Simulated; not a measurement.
# Element substitutions in SnSe2

Take SnSe₂ in the CdI2 type structure (space group P-3m1, No. 164; a = 3.7935 Å, c = 5.7425 Å; layered, stacked along the Cartesian z axis) as the base.

Each row replaces one element on all its sites; cell and atoms are relaxed.

Level of theory: Kohn–Sham DFT with the PBEsol-D3(BJ) functional, run with PAW and 420 eV plane waves, scalar-relativistic without spin-orbit coupling, earlier PAW set.

```json
[
 {"variant": "base", "shortest interatomic distance": "2.704 Å", "density": "6.42 g/cm³"},
 {"variant": "Sn → Te", "shortest interatomic distance": "2.812 Å", "density": "6.46 g/cm³"},
 {"variant": "Se → As", "shortest interatomic distance": "?", "density": "?"},
 {"variant": "Sn → Hg", "shortest interatomic distance": "2.735 Å", "density": "9.28 g/cm³"}
]
```

### Question
Complete the table.

### Answer

- Se → As, shortest interatomic distance: 2.713 Å (As–As, across the former gap between layers; Sn–As is 2.801 Å. In the other rows the shortest distance is from Sn, Te or Hg to Se)
- Se → As, density: 6.99 g/cm³

Stability against distortions was not tested. As relaxed here, TeSe2, SnAs2 and HgSe2 are hypothetical phases, not in the database extracts checked. The final runs are not spin-polarised. SnAs2 and HgSe2 changed shape or symmetry markedly on relaxing and may have left the parent's structure type.
